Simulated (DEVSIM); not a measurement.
System: Ti/ZrO2/n-GaSb capacitor, at 300 K.

| layer (left to right) | material | thickness (nm) | Nd (cm⁻³) |
|---|---|---|---|
| 1 | ZrO2 | 21.0 | - |
| 2 | GaSb | 3300 | 3.3e16 |

Metal gate on the left, work function 4.33 eV. Fixed charge at the semiconductor interface -3e11 cm⁻² (in units of +e); no interface traps.

The device is made up for the run: typed textbook-type constants, with dimensions and the other settings drawn at random. Values at 300 K.

```
parameter      ZrO2    GaSb
-------------  ----  ------
gap (eV)        5.7   0.726
affinity (eV)   2.6    4.06
permittivity     25    15.7
Nc (cm⁻³)         -  2.1e17
Nv (cm⁻³)         -  1.8e19
```

DEVSIM, 1D Poisson equation in equilibrium, Boltzmann statistics, complete ionisation; no quantum confinement or tunnelling. Metal contacts follow the ideal Schottky-Mott rule: no Fermi-level pinning, no interface dipoles.

Question: Tabulate band edges, carrier densities and field at -0.15 V on the gate.

Answer: Energies count from the Fermi level of the right contact; mesh points crowd at the junctions.

```tsv
x (μm)	Ec (eV)	Ev (eV)	n (cm⁻³)	p (cm⁻³)	field (V/cm)
0.000	1.880	-3.820	< 1e2	< 1e2	-9600
0.001469	1.879	-3.821	< 1e2	< 1e2	-9600
0.004585	1.876	-3.824	< 1e2	< 1e2	-9600
0.01085	1.870	-3.830	< 1e2	< 1e2	-9600
0.01819	1.863	-3.837	< 1e2	< 1e2	-9600
0.02037	1.861	-3.840	< 1e2	< 1e2	-9600
0.02152	0.397	-0.329	4.4e10	5.4e13	-50000
0.02517	0.379	-0.347	8.9e10	2.7e13	-48000
0.03227	0.346	-0.380	3.2e11	7.5e12	-46000
0.04884	0.276	-0.450	4.9e12	4.9e11	-39000
0.08749	0.153	-0.573	5.7e14	4.2e9	-25000
0.2339	0.049	-0.677	3.2e16	7.5e7	-280
0.5191	0.048	-0.678	3.3e16	7.3e7	≈ 0
1.184	0.048	-0.678	3.3e16	7.3e7	≈ 0
2.538	0.048	-0.678	3.3e16	7.3e7	≈ 0
2.986	0.048	-0.678	3.3e16	7.3e7	≈ 0
3.183	0.048	-0.678	3.3e16	7.3e7	≈ 0
3.263	0.048	-0.678	3.3e16	7.3e7	≈ 0
3.303	0.048	-0.678	3.3e16	7.3e7	≈ 0
3.314	0.048	-0.678	3.3e16	7.3e7	≈ 0
3.319	0.048	-0.678	3.3e16	7.3e7	≈ 0
3.321	0.048	-0.678	3.3e16	7.3e7	≈ 0
```
